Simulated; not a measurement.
zinc blende InP, (001) cell, strained to InAs +3.0% (held in plane at the lattice of InAs strained by +3 %): strain +7.01 and +7.01 % in plane, -7.77 % along the normal after relaxing.

```xyz
4
Lattice="4.5091 0.0000 0.0000 0.0000 4.5091 0.0000 0.0000 0.0000 5.4960" Properties=species:S:1:pos:R:3 pbc="T T T"
In     0.0000     0.0000     0.0000
P      2.2545     0.0000     1.3740
In     2.2545     2.2545     2.7480
P      0.0000     2.2545     4.1220
```

Methods: PBE (plane waves to 420 eV, PAW); r2SCAN (plane waves to 500 eV, PAW); HSE06 (plane waves to 420 eV, PAW). Geometries and values that name no level are of the first. No spin–orbit coupling; PBE gaps are too small against experiment. Its k-point mesh 7×7×6, Fermi–Dirac width 0.01 eV. HSE06 ran on meshes of its own (5×5×4); its edges and gaps are taken over the mesh and over extra points off it, mostly where PBE has its edges.

All levels ran on one geometry.

| level | mesh | gap (eV) | valence edge over the mean potential (eV) | conduction edge (eV) |
|---|---|---|---|---|
| PBE | 7×7×6 | under 0.05 | – | – |
| r2SCAN | 7×7×6 | 0.11 | 2.91 | 3.02 |
| HSE06 | 5×5×4 | 0.37 | 2.71 | 3.08 |
